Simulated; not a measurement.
MgO₂H₂ (P-3m1, No. 164), treated with PBEsol (plane waves, PAW).

Numerical settings: plane-wave cutoff 500 eV, 18×18×8 k mesh (along the axes of the cell as run), Fermi–Dirac smearing 0.05 eV, scalar-relativistic PAW data made under PBE.

Cell (relaxed at this level):

```
MgH2O2
1.0
    1.57565    -2.72910     0.00000
    1.57565     2.72910     0.00000
    0.00000     0.00000     4.58031
Mg H O
1 2 2
Direct
  0.00000   0.00000   0.00000
  0.33333   0.66667   0.43927
  0.66667   0.33333   0.56073
  0.33333   0.66667   0.22662
  0.66667   0.33333   0.77338
```

**Question.** Give the computed band gap.

**Answer.** 
* **band gap**: 4.37 eV (on the SCF k mesh)

Static lattice: no zero-point or thermal effects.

The result took very roughly 50 core-seconds.
